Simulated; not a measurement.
Take LaRu$_{2}$ in the cubic Laves (MgCu2 type) structure (space group Fd-3m, No. 227; a = 7.6006 Å) as the base.

The change: every Ru is replaced by W, then cell and atoms are relaxed.

Levels (PAW): PBEsol (420 eV, no SOC); PBEsol+SOC (420 eV, spin-orbit coupling included).

The geometry is relaxed with PBEsol.

```
Property          Result
---------------  -------
PBEsol pressure  0.0 GPa
```

Task: How does going to PBEsol+SOC change the pressure?

Result: The pressure goes from zero to 0.3 GPa.

Single points use the geometry relaxed with PBEsol. The spin-orbit shifts are approximate. Stability against distortions was not tested. As relaxed here, LaW2 is a hypothetical phase, not in the database extracts checked. The runs without spin-orbit coupling are not spin-polarised. LaW2 has a high density of states at the Fermi level and may be magnetic at this level.
